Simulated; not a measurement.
# Na on the Ca site in rock-salt CaO

Computed with PBE, PAW (plane waves to 420 eV). The supercell holds 64 host sites (2×2×2 repeats of the unit cell), with a 2×2×2 shifted k-point sampling for the final energies. Site at the start: the Ca site. Finite-size correction: monopole term and site-potential alignment. Dielectric constants: PBE linear response of the host. Host gap at this level: 3.66 eV. Finite-size and sampling errors can reach tenths of an eV here. Levels are measured in PBE's own, too narrow, gap. Spin–orbit coupling is left out. Each state is the lowest found from its start.

```
charge         moment (μB)  point group  largest move off a lattice site (Å)  image correction with alignment (eV)
------  ------------------  -----------  -----------------------------------  ------------------------------------
+1†     not spin-polarised            –                                 0.08                                 -0.12
0*                     1.0            –                                 0.08                                     –
−1      not spin-polarised           Oh                                 0.08                                  0.26
```

* At this level the carrier isn't localised at the defect: at charge 0 holes occupy the valence band. Within PBE such a state is shallow or no state of the defect, and this cell gives it no level. PBE's self-interaction error spreads holes in oxides too far, so it can miss a hole trapped on one oxygen beside the Na.

† Not settled in this cell, so no level is given: charge +1: a level filled in part, carriers not clearly localised, level within 0.1 eV of a band edge or past it.

Point groups are those of the whole cell at tolerances of 0.03 and 0.1 Å ("near" where only the looser one holds); none is given for unsettled states.

All states together cost about 30 core-minutes (a rough figure).
